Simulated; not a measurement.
By PBEsol, the system below comes out a metal.

Open channels of CuAu (P4/mmm, 2 atoms a cell, 14.6 Å³ an atom, -4 GPa at this level) against energy

These are PBEsol (plane waves, PAW) values and carry that method's errors.

Direction: normal of (100); mesh across the current 32×26; rigid bands, no spin-orbit coupling.

| E − E_F (eV) | G/A (10¹⁵ S/m²) |
|---|---|
| -1.4 | 0.84 |
| -1.2 | (withheld) |
| -1.0 | 0.88 |
| -0.8 | (withheld) |
| -0.6 | 0.78 |
| -0.4 | (withheld) |
| -0.2 | 0.90 |
| 0.0 | 0.99 |
| 0.2 | 1.0 |
| 0.4 | 1.1 |
| 0.6 | 1.1 |
| 0.8 | 1.0 |
| 1.0 | 1.0 |
| 1.2 | 1.0 |
| 1.4 | 1.0 |

### Question
Fill in the missing entries.

### Answer

- -1.2, G/A (10¹⁵ S/m²): 0.82
- -0.8, G/A (10¹⁵ S/m²): 0.80
- -0.4, G/A (10¹⁵ S/m²): 0.79
